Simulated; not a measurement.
Cell of cubic BaZrO3 (0 0 1) on zinc-blende InP (0 0 1) (film strained to the substrate, faces as cut), relaxed at this level with a, b, gamma of the cell held:

```
CELL_PARAMETERS angstrom
      4.21409     0.00236    -0.05582
      0.00054     4.20963     0.20196
     -1.44629     0.02525    28.13881
ATOMIC_POSITIONS crystal
  In 0.08202 0.15893 0.16126
  In 0.53564 0.53517 0.05553
  In 0.17358 0.08707 0.37378
  In 0.62866 0.62214 0.26751
  In 0.92189 0.01972 0.57386
  In 0.72314 0.55118 0.48051
  P  0.05820 0.67711 0.10772
  P  0.15205 0.60430 0.32144
  P  0.60542 0.13924 0.21518
  P  0.25231 0.53117 0.53934
  P  0.69714 0.06866 0.42776
  Ba 0.89264 0.96947 0.72280
  Zr 0.35742 0.49535 0.64600
  O  0.83768 0.49703 0.64125
  O  0.30341 0.99664 0.64247
  O  0.38137 0.47228 0.71682
  Ba 0.95527 0.91249 0.87691
  Zr 0.42067 0.44423 0.79695
  O  0.91664 0.44796 0.79099
  O  0.41538 0.94751 0.79110
  O  0.45122 0.42470 0.86930
  Zr 0.48488 0.38447 0.94568
  O  0.98205 0.39521 0.93975
  O  0.48249 0.89951 0.94073
```

Computed with PBE (plane waves to 420 eV, PAW). No spin–orbit coupling; the runs are not spin-polarised. Its k-point mesh 6×6×1, Fermi–Dirac width 0.05 eV.

Q: Give the plane-averaged electrostatic potential energy of an electron along the normal (the smooth PAW potential), about its mean over the cell.

A: (z (Å), V (eV)): (0.000, 7.76); (0.293, 7.64); (0.585, 6.60); (0.878, 4.14); (1.316, 0.74); (1.609, 0.10); (1.901, 0.66); (2.194, 1.89); (2.487, 1.91); (2.779, 0.47); (3.072, -0.01); (3.510, 1.97); (3.803, 2.51); (4.096, 1.24); (4.388, 0.24); (4.681, 0.24); (4.973, 1.24); (5.266, 2.49); (5.704, 0.97); (5.997, -0.15); (6.290, 0.35); (6.582, 1.82); (6.875, 1.81); (7.167, 0.54); (7.606, -0.08); (7.899, 0.75); (8.191, 2.12); (8.484, 2.00); (8.776, 0.30); (9.069, -0.35); (9.361, 0.60); (9.800, 1.82); (10.093, 0.62); (10.385, -0.23); (10.678, -0.11); (10.970, 0.99); (11.263, 2.18); (11.555, 1.36); (11.994, -0.51); (12.287, 0.15); (12.579, 1.65); (12.872, 1.47); (13.164, 0.18); (13.457, -0.41); (13.749, 0.09); (14.188, 2.48); (14.481, 2.85); (14.773, 0.59); (15.066, -1.59); (15.358, -2.94); (15.651, -2.90); (15.943, -1.82); (16.382, -0.34); (16.675, 1.39); (16.967, 3.19); (17.260, 2.95); (17.552, -2.09); (17.845, -8.02); (18.137, -9.73); (18.576, -3.00); (18.869, 1.69); (19.161, 3.05); (19.454, 1.58); (19.746, -2.30); (20.039, -5.26); (20.331, -5.44); (20.770, -1.28); (21.063, 1.29); (21.355, 2.69); (21.648, 0.17); (21.940, -5.97); (22.233, -9.56); (22.672, -5.15); (22.964, 0.53); (23.257, 3.26); (23.549, 3.56); (23.842, 1.05); (24.134, -2.92); (24.427, -5.22); (24.866, -3.36); (25.158, -0.40); (25.451, 1.49); (25.743, 1.27); (26.036, -4.13); (26.328, -8.68); (26.621, -8.23); (27.060, 0.28); (27.352, 4.47); (27.645, 6.59); (27.937, 7.55)
